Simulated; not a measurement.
# A computed series for Mo: response to strain

Take Mo in the bcc (W type) structure (space group Im-3m, No. 229; a = 3.112 Å; relaxed with 0.1 eV smearing) as the base. Axes: x, y, z lie along the cube axes.

Strains are applied to the cell and any free atomic positions relax; under biaxial strain the out-of-plane vector relaxes too.

Level of theory: LDA, no spin-orbit coupling.

Notes on the quantities. energy relative to the base: free energy F.

| variant | energy relative to the base | volume per atom |
|---|---|---|
| base | 0 meV/atom | 15.06 Å³ |
| biaxial strain −3.00 %, plane normal [001], relaxed out of plane | +50 meV/atom | 14.51 Å³ |
| biaxial strain −1.50 %, plane normal [001], relaxed out of plane | +12 meV/atom | 14.78 Å³ |
| biaxial strain −0.50 %, plane normal [001], relaxed out of plane | +1.3 meV/atom | 14.97 Å³ |
| biaxial strain +0.50 %, plane normal [001], relaxed out of plane | +1.3 meV/atom | ___ |
| biaxial strain +1.00 %, plane normal [001], relaxed out of plane | +5.2 meV/atom | 15.26 Å³ |
| biaxial strain +1.50 %, plane normal [001], relaxed out of plane | +12 meV/atom | 15.36 Å³ |
| biaxial strain +2.00 %, plane normal [001], relaxed out of plane | +20 meV/atom | 15.46 Å³ |
| biaxial strain +2.50 %, plane normal [001], relaxed out of plane | +32 meV/atom | 15.56 Å³ |
| biaxial strain +3.00 %, plane normal [001], relaxed out of plane | +45 meV/atom | 15.66 Å³ |

**Question.** What belongs in the blanks?

**Answer.** 
- biaxial strain +0.50 %, plane normal [001], relaxed out of plane, volume per atom: 15.16 Å³

No phonon test of stability was made. The final runs are not spin-polarised.
